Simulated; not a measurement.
```xyz
9
Lattice="2.7835 0.0000 0.0000 -1.3917 2.4106 0.0000 0.0000 0.0000 20.6590" Properties=species:S:1:pos:R:3 pbc="T T T"
Pd     0.0000     0.0000     0.0050
Pd     0.0000     3.2141     2.2954
Pd     0.0000     1.6070     4.5859
Pd     0.0000     3.2141     6.8913
Pd     0.0000     1.6070     9.1818
Pd     0.0000     0.0000    11.4722
Pd     0.0000     1.6070    13.7776
Pd     0.0000     0.0000    16.0681
Pd     0.0000     3.2141    18.3586
```

Calculation: PBE (plane waves to 420 eV, PAW). Spin–orbit coupling is left out. Its k-point mesh 27×27×5, Fermi–Dirac width 0.1 eV.

Problem. Which polytype is this, and how does it compare with the cubic form?

Solution. Pd 9R (hch), stacking ACBCBABAC, hexagonality 67 %, space group R-3m (a stacking that need not occur in nature); +20 meV/atom against 3C, layer spacing over a = 0.8247 (ideal 0.8165).
